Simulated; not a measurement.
A structure of (Al,Ga)N alloy cell AlGaN2 (zinc blende start) off equilibrium:

```yaml
crystal:
  lattice:
    - [0.00000, 4.47458, 4.47458]
    - [4.47458, 0.00013, 4.47444]
    - [4.47458, 4.47444, 0.00013]
  atoms:
    - { symbol: Ga, position: [0.99998, 0.99920, 0.00084] }
    - { symbol: Ga, position: [0.00043, 0.99957, 0.49957] }
    - { symbol: Al, position: [0.99973, 0.50027, 0.00027] }
    - { symbol: Al, position: [0.99995, 0.50071, 0.49939] }
    - { symbol: Al, position: [0.49995, 0.99939, 0.00071] }
    - { symbol: Ga, position: [0.50043, 0.99957, 0.49957] }
    - { symbol: Al, position: [0.49973, 0.50027, 0.00027] }
    - { symbol: Ga, position: [0.49998, 0.50084, 0.49921] }
    - { symbol: N, position: [0.13028, 0.13036, 0.11977] }
    - { symbol: N, position: [0.12238, 0.13306, 0.62219] }
    - { symbol: N, position: [0.12766, 0.61706, 0.12763] }
    - { symbol: N, position: [0.11960, 0.61977, 0.63036] }
    - { symbol: N, position: [0.61960, 0.13036, 0.11977] }
    - { symbol: N, position: [0.62238, 0.12218, 0.63306] }
    - { symbol: N, position: [0.62766, 0.62763, 0.11706] }
    - { symbol: N, position: [0.63028, 0.61977, 0.63036] }
```

Level of theory: PBE (plane waves to 420 eV, PAW). Scalar-relativistic, without spin–orbit coupling. Its k-point mesh 4×4×4, Fermi–Dirac width 0.01 eV.

### Question
What forces act on the atoms (eV/Å, in the order given), and what is the pressure?

### Answer
```tsv
atom	Fx	Fy	Fz
Ga1	-0.003	-0.058	0.058
Ga2	0.054	0.000	0.000
Al3	-0.016	0.000	0.000
Al4	-0.002	0.018	-0.018
Al5	-0.002	-0.018	0.018
Ga6	0.054	0.000	0.000
Al7	-0.016	0.000	0.000
Ga8	-0.003	0.058	-0.058
N9	-0.017	0.015	0.090
N10	0.041	-0.034	0.034
N11	-0.040	0.067	-0.067
N12	-0.017	-0.015	-0.090
N13	-0.017	-0.090	-0.015
N14	0.041	0.034	-0.034
N15	-0.040	-0.067	0.067
N16	-0.017	0.090	0.015
```

Pressure: 0.09 GPa.
